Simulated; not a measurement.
The parent structure is Cu$_{3}$N (space group Pm-3m, No. 221; a = 3.7649 Å).

The other end (x = 1) is Ga3N (space group Pm-3m, No. 221; a hypothetical phase, not in the database extracts checked): 19.65 Å³/atom, gap zero; this end may not be an ambient phase.

The values are results of PBEsol (PAW; 420 eV plane waves; no spin-orbit coupling), not measurements.

Base values:

| Property | Value |
|---|---|
| Volume per atom | 13.34 Å³ |

Now apply this change: a fraction x = 0.5 of the Cu sites is given to Ga, ordered in a cell of 8 atoms (starting symmetry R-3m) and fully relaxed.

Starting cell:

```yaml
crystal:
  lattice:
    - [-4.04084, -4.04084, 0.00000]
    - [-4.04084, 0.00000, -4.04084]
    - [0.00000, -4.04084, -4.04084]
  atoms:
    - { symbol: N, position: [0.00000, 0.00000, 0.00000] }
    - { symbol: N, position: [0.50000, 0.50000, 0.50000] }
    - { symbol: Cu, position: [0.75000, 0.75000, 0.25000] }
    - { symbol: Ga, position: [0.25000, 0.25000, 0.75000] }
    - { symbol: Ga, position: [0.25000, 0.75000, 0.75000] }
    - { symbol: Cu, position: [0.75000, 0.25000, 0.25000] }
    - { symbol: Ga, position: [0.75000, 0.25000, 0.75000] }
    - { symbol: Cu, position: [0.25000, 0.75000, 0.25000] }
```

**Question.** What does the calculation give for the mean first-shell distances and volume per atom after the change?

**Answer.** The mean first-shell distances is Cu–N 1.844 Å (end compound 1.882 Å), Ga–N 2.335 Å (end compound 2.142 Å); the volume per atom increases by 3.11 Å³ to 16.45 Å³.

These are small ordered cells, not random alloys; other orderings at the same x differ. Whether these cells are dynamically stable was not tested. The final runs are not spin-polarised. Under x(Ga) = 0.5, 8 atoms, R-3m the cell changed shape so far that it is another structure. Gaps under 0.05 eV, about the width of the smearing, are given as zero. A zero or small gap of Cu3N can be the functional's error rather than a property of the material.
